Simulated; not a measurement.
Start from LiNbO3 in its paraelectric high-temperature phase (space group R-3c, No. 167; a = 5.1823 Å, c = 13.6476 Å (hexagonal axes)).

Method: PBEsol, PAW, cutoff 420 eV, no spin-orbit coupling.

One change was made to it. Results:

The band gap hardly moves (from 2.55 eV to 2.56 eV); the lattice parameter a shrinks by 0.28 pm, from 518.2 pm to 518.0 pm; the gap character stays indirect, Γ–S₀ (43 % along) → F.

Question: What was done to the base?
A. pressure 7.5 GPa
B. pressure 0.3 GPa
C. pressure −1 GPa
D. pressure −2 GPa

Answer: B, pressure 0.3 GPa. For comparison, the lattice parameter a in the other runs: pressure 7.5 GPa gives 510.7 pm; pressure −2 GPa gives 520.7 pm; pressure −1 GPa gives 519.4 pm.

Load acts through the strain it causes; cell and atoms are relaxed under it. The symmetry was kept at R-3c, so the polar distortion that leads to the ferroelectric ground state (R3c) could not set in. No other phases were tried under pressure.
